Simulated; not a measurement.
**What pressure 3 GPa does to HfSiO4**

The parent structure is HfSiO4 (space group I4_1/amd, No. 141; a = 6.646 Å, c = 6.015 Å).

One thing is altered: cell and atoms relaxed at a pressure of 3 GPa.

The values are results of plane-wave PAW DFT at the PBE level (unnamed code 420 eV), no spin-orbit coupling, earlier PAW set, not measurements. k-mesh 6×6×6 (Γ-centred); smearing 0.05 eV (Fermi–Dirac).

| quantity | base | changed | shift |
|---|---|---|---|
| volume per atom | 11.07 Å³ | 10.92 Å³ | -0.15 Å³ |
| density | 6.76 g/cm³ | 6.86 g/cm³ | +0.094 g/cm³ |
| lattice parameter a | 12.560 bohr | 12.493 bohr | -0.067 bohr |
| c/a ratio | 0.905 | 0.907 | +0.002 |
| enthalpy H = E + PV relative to the base's energy | – | +0.21 eV/atom | – |
| band gap (an upper bound: an edge found on the path is not a true extremum; both cells) | 5.33 eV | 5.40 eV | +0.07 eV |

Final structure:

```
CELL_PARAMETERS angstrom
     -3.30542     3.30542     2.99824
      3.30542    -3.30542     2.99824
      3.30542     3.30542    -2.99824
ATOMIC_POSITIONS crystal
  O  0.13440 0.31911 0.81529
  O  0.61560 0.93089 0.68471
  O  0.24618 0.93089 0.31529
  O  0.50382 0.31911 0.18471
  O  0.68089 0.86560 0.18471
  O  0.06911 0.75382 0.68471
  O  0.06911 0.38440 0.31529
  O  0.68089 0.49618 0.81529
  Si 0.50000 0.50000 0.00000
  Si 0.25000 0.75000 0.50000
  Hf 0.75000 0.25000 0.50000
  Hf 0.00000 0.00000 0.00000
```

Cost of the whole job for the changed cell (relaxation, final SCF and bands): about 5 core-minutes (a rough figure).

Spin-orbit coupling, missing from the scalar runs, can matter with Hf. Load acts through the strain it causes; cell and atoms are relaxed under it. Stability against distortions was not tested.
